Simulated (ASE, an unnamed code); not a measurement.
A thermal frame of Si2Ni, cell Si64Ni32, held well above this temperature first, below the measured melting point of 1266 K (tabulated, unchecked) (supercooled) [in the CHGNet run: it was liquid; mean temperature 1180 K (target 1140 K); density 4.35 g/cm³, volume +11 % from the start crystal's], from MD with the machine-learned potential CHGNet 0.3.0 in ASE at 1140 K. The numbers are results of r2SCAN (plane waves, PAW; the unnamed code), not measurements.

```json
{
 "plane_wave_cutoff": "500 eV",
 "k-points": "one point, (1/4, 1/4, 1/4)",
 "Fermi-Dirac width": "0.098 eV",
 "spin": "not polarised; no spin-orbit coupling"
}
```

A check of the k-sampling: on the last frame of the same run a denser mesh moved the PBE forces by 0.062 eV/Å rms, the static pressure by 0.05 GPa and the free energy by 3 meV/atom.

```xyz
96
Lattice="11.1918 0.0000 0.0000 0.0000 11.1918 0.0000 0.0000 0.0000 11.1918" Properties=species:S:1:pos:R:3:forces:R:3 pbc="T T T"
Si    1.6476    5.8604    4.3138   0.688  -0.357  -0.373
Si    3.2563   -0.8485    1.6944  -0.991  -0.501  -0.100
Ni   -1.3177   -2.3089   -2.1611  -0.365   0.874  -0.892
Si    4.7142    0.8921    2.2386   0.560  -0.181   0.774
Si    3.6602    5.2256    1.5646  -0.506  -0.363  -1.417
Ni    2.0893    4.0269    2.8536   1.099   1.011   0.690
Si    8.1855    5.1799    0.8902  -0.040  -1.054   0.636
Si    6.7244    2.8573    1.5869   0.899  -0.976   0.538
Ni    5.5651    4.1311    0.3582   0.599   3.305  -0.166
Si    0.9166    2.0410    9.0700   1.235   2.007   0.254
Si    2.6323    3.9140   10.6515  -0.722   1.159  -1.026
Ni    0.9236    4.7540    0.8795   1.042  -0.714  -1.108
Si    2.9159    6.3972    9.3618  -0.101   0.545   0.144
Si   -0.0672    7.4683    4.8566   0.038  -0.830  -0.528
Ni    0.1401   -1.8940    3.6499  -0.557  -0.384   1.324
Si    1.3306   -0.8563    7.1709  -0.806   0.436  -1.562
Si   -0.1859    5.3755    6.8963   1.151  -1.075  -0.214
Ni   -0.6689    3.1730    7.1287   1.612   0.178   0.161
Si    4.2194    2.6861    0.8788  -1.386  -1.264  -0.312
Si    6.6718    1.1222    6.6450   1.411  -0.696   0.493
Ni    3.8522   -2.3356    4.4860   0.478   0.845   0.036
Si    6.2343   -0.3290   11.8728  -0.721  -0.519   0.562
Si    0.7905    1.9182    6.0998   0.099  -0.214  -0.228
Ni    3.2652    2.1276    9.5207   0.054  -0.527  -0.301
Si    6.2003    6.2278    1.4181  -1.164   0.827  -0.854
Si   -0.8381    6.7176   -2.1549   1.212   0.593  -0.824
Ni   -1.8487    6.6889   -4.7927  -0.467  -0.855   0.793
Si   -3.4591   10.3231   -1.2358   0.395  -0.043  -0.119
Si   -0.5687   11.3843    3.7694   0.764   0.589  -1.610
Ni    0.9954    7.7102   -1.5298   0.678   0.441   0.386
Si    4.2453   14.6718    4.2391  -0.928  -0.812  -0.246
Si    1.5589    6.8232    0.5177   0.293   0.946  -0.398
Ni   -1.9198    5.3672   -0.9150  -0.159  -1.446   0.291
Si    1.4426    8.6654    2.1005   0.800   0.498  -0.939
Si    5.2100   10.6903    5.1416  -1.352   0.344   1.558
Ni    3.3218   11.9360    4.0968   0.548  -0.109  -0.130
Si    2.5759    8.4829    6.3389   0.888  -0.216   0.338
Si   13.5689    0.9674   11.5240   2.076  -0.901  -1.233
Ni    3.9544    5.8732    3.5647  -0.242   0.664   1.399
Si    0.0773    4.4803    9.3473   0.290  -1.119  -0.409
Si    6.0398    9.7068    3.2280   0.270   0.053  -0.465
Ni   -0.2560   11.8164    8.0973  -0.901  -1.073  -1.559
Si    5.3082    7.3085    5.2306  -0.786  -0.552   1.379
Si    2.0865    6.1901    6.6210  -0.036  -0.458   1.273
Ni    4.3780    6.9804   11.1832   0.387  -1.026   0.195
Si   -0.3008    9.5430   10.7965   2.268   0.580   0.643
Si    3.9702   10.1662    8.7040  -0.321   0.632   1.924
Ni    3.5251    4.7093    7.9786  -0.404  -0.898  -0.313
Si    8.0283    4.0958    3.2573  -0.695   0.967   0.405
Si    5.1098    2.5102   -3.2553  -0.254   0.757   1.038
Ni    4.7005   -1.9396   -4.1908   1.405  -1.947  -1.583
Si    9.4732    2.9359    4.6131   1.320  -0.210   0.528
Si    7.1778    3.7897   -1.4038   0.552  -0.284   0.003
Ni    9.0293    2.7246    1.6904   0.269   0.697   0.662
Si    8.4913    2.6560   -4.1698  -1.024  -1.015   0.435
Si   10.3407    3.5728    0.1777  -0.759   0.482  -0.310
Ni    7.7758    1.2665    0.3130  -0.970  -0.976  -0.471
Si   12.2406    2.4525    1.2259  -1.008   0.684   1.675
Si   10.7575    4.4699    2.6098  -0.025  -0.415   1.070
Ni   11.6399    0.5120   -0.4873  -0.050  -0.730  -1.289
Si    5.1074    4.9459    9.5024  -0.063   0.881  -0.805
Si    9.4173    0.8968    9.6914  -1.169   0.050  -2.050
Ni    9.9219    0.8574    5.6495  -1.331   0.715   1.509
Si    9.7093   -1.5438    5.2677  -0.721   0.615  -1.334
Si    4.0282    7.8848    2.3741  -0.246  -0.515  -0.738
Ni    7.4237   -0.1088    4.6098   0.614  -0.035  -0.530
Si    6.2619    1.9078    4.1022  -0.208   0.350  -0.717
Si   12.6912    2.1129    3.6742  -0.504  -1.341   0.288
Ni    7.0901    1.4643    9.0218   0.575   0.947  -0.722
Si    9.0764    8.1944   11.0161  -0.621  -2.039  -1.119
Si   14.0571    2.0951    7.1410   0.452   0.338   0.341
Ni   11.6569    3.9968    4.7415  -1.137  -0.827   0.430
Si    8.2909   10.8976    2.4346  -0.054   0.850  -0.443
Si    7.8945    6.5072    4.8496  -0.910   0.811  -1.294
Ni    6.6691    6.9022   -4.2075   1.114   0.373  -0.463
Si    8.3204    5.8436   -2.7418  -3.245  -0.415  -2.113
Si    4.4714    9.2047   -0.0566  -0.149   0.544  -0.426
Ni    4.7601   12.9149    5.8304  -0.870   0.284  -0.194
Si    4.2375   16.3834    5.8706   0.079   0.148   0.822
Si    9.8455   12.0453    0.6397   0.975   0.044   3.641
Ni    8.1447    6.6900    2.6760   1.224  -1.665  -0.446
Si    9.9836    7.7768    2.1073   0.349  -0.934   0.516
Si   10.6699    8.3472    6.9152   0.707   1.489   1.961
Ni   10.2523    9.8937    1.6999  -0.536   1.818  -0.697
Si    5.1771   12.0206    9.9261  -0.625  -0.375  -0.402
Si    5.6843    7.5058    8.8193  -0.555   0.393   1.247
Ni    6.0762    4.8468    4.4412   1.061   0.455  -0.081
Si    7.6542    4.6120    6.1758  -0.414   0.609   0.352
Si    7.7251    8.7576    1.5680  -0.365  -0.631   2.769
Ni    6.1316    7.4504    3.2678  -0.936   0.662   0.020
Si   13.0984   10.4131    4.8807  -0.227  -0.968  -1.221
Si    9.0213   10.4392    7.3406   0.612   0.455   1.365
Ni    6.6349    8.2733   10.9731  -0.382   0.834  -1.202
Si    7.3089    9.1541    6.0335  -0.399  -0.521   0.188
Si   12.7684    9.8365    9.2929   0.810   0.713   1.577
Ni    6.8282   10.2561    7.9691  -0.545   0.511  -0.660
```

| Quantity | Result |
|---|---|
| free energy on this k-sampling (the code's own zero, frozen cores included) | -227928.7 eV |
| static pressure (no kinetic part) | -0.09 GPa |
| rms force component | 0.931 eV/Å |
| largest force | 3.89 eV/Å on atom 76 |
